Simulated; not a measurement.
A 65-atom cell of C on the Sb site + 1 H in zinc-blende GaSb, charge 0, off equilibrium (a step of a relaxation). Level of theory: PBE, PAW (plane waves to 420 eV). 2×2×2 shifted k-points, no spin polarisation. The relaxation began from host sites, with small random moves. Other starts of this defect can end lower.

```
65
Lattice="12.425 0.000 0.000 0.000 0.000 -12.425 0.000 12.425 0.000" Properties=species:S:1:pos:R:3 pbc="T T T"
Ga     0.025     0.004    -0.006
Ga     0.387     3.509    -2.705
Ga     2.778     3.426    -0.325
Ga     3.098     0.008    -3.078
C      1.585     4.695    -1.516
Sb     1.513     1.641    -4.574
Sb     4.551     1.656    -1.538
Sb     4.549     4.676    -4.554
Ga     0.319     5.886    -0.323
Ga    -0.004     9.284    -3.110
Ga     3.114     9.292     0.006
Ga     2.778     5.886    -2.781
Sb     1.552    10.848    -1.553
Sb     1.567     7.661    -4.557
Sb     4.549     7.659    -1.565
Sb     4.641    10.872    -4.656
Ga    -0.013     0.011    -6.202
Ga    -0.007     3.104    -9.353
Ga     3.099     3.137    -6.208
Ga     3.093     0.040    -9.369
Sb     1.550     4.660    -7.792
Sb     1.564     1.654   -10.975
Sb     4.642     1.558    -7.766
Sb     4.552     4.647   -10.979
Ga     0.026     6.209    -6.208
Ga     0.010     9.268    -9.370
Ga     3.092     9.270    -6.174
Ga     3.112     6.218    -9.350
Sb     1.558    10.861    -7.777
Sb     1.542     7.661   -10.980
Sb     4.651     7.758    -7.765
Sb     4.654    10.873   -10.879
Ga     6.163     0.040    -0.013
Ga     6.175     3.103    -3.111
Ga     9.321     3.135    -0.004
Ga     9.329     0.011    -3.116
Sb     7.740     4.658    -1.555
Sb     7.755     1.560    -4.651
Sb    10.954     1.639    -1.584
Sb    10.955     4.632    -4.573
Ga     6.180     6.218     0.005
Ga     6.158     9.267    -3.095
Ga     9.358     9.267    -0.014
Ga     9.322     6.210    -3.078
Sb     7.753    10.860    -1.548
Sb     7.763     7.751    -4.654
Sb    10.975     7.660    -1.538
Sb    10.880    10.864    -4.651
Ga     6.205    -0.003    -6.215
Ga     6.159     3.119    -9.369
Ga     9.329     3.097    -6.197
Ga     9.315    -0.002    -9.326
Sb     7.753     4.664    -7.774
Sb     7.762     1.558   -10.886
Sb    10.877     1.561    -7.772
Sb    10.974     4.675   -10.978
Ga     6.159     6.200    -6.169
Ga     6.211     9.314    -9.322
Ga     9.316     9.313    -6.214
Ga     9.357     6.198    -9.368
Sb     7.765    10.870    -7.766
Sb     7.765     7.755   -10.880
Sb    10.876     7.751    -7.768
Sb    10.876    10.870   -10.887
H     -0.601     2.449    -3.748
```

Which atoms (counted from 1) feel the largest forces, and how much energy is released by the end of this relaxation?


| atom | Fx | Fy | Fz | size (eV/Å) |
|---|---|---|---|---|
| H65 | 0.21 | 0.00 | 0.05 | 0.21 |
| Ga2 | -0.09 | 0.06 | 0.02 | 0.11 |
Relaxation lowers the energy by 1.22 eV.
